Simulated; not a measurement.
How the cohesive energy of L1₀ (CuAu-type) CoPt moves with the method

No measured value is used here.

```csv
level (code),value (eV/atom),cell (Å³/atom)
LDA,6.94,12.59
BLYP,4.40,14.29
PBE,5.37,13.52
PBEsol,6.20,12.95
PBE-D3(BJ),5.95,13.10
r²SCAN,5.34,13.36
HSE06,4.54,14.24
```

Free atoms are spin-polarised, in the lowest state found; at levels without +SOC their spin–orbit coupling is left out. Spin-polarised runs: LDA (parallel moments), BLYP (parallel moments), PBE (parallel moments), PBEsol (parallel moments), PBE-D3(BJ) (parallel moments), r²SCAN (parallel moments), HSE06 (parallel moments). Density-functional levels without +SOC have no spin–orbit coupling, which shifts binding energies of heavy elements. BLYP, PBE, PBEsol, PBE-D3(BJ), HSE06: the free atom's electronic state is in doubt. BLYP's cobalt atom has one unpaired electron, where LDA, PBE and PBEsol use three, as in the real atom's quartet ground state, so BLYP's value isn't strictly comparable with theirs. Each level is taken at its own relaxed cell. Cutoffs and k meshes differ between the levels. The program's density-functional and Hartree–Fock values are scalar-relativistic unless marked +SOC, with PAW data made under PBE.

The program is a quantum-chemistry and plane-wave code.
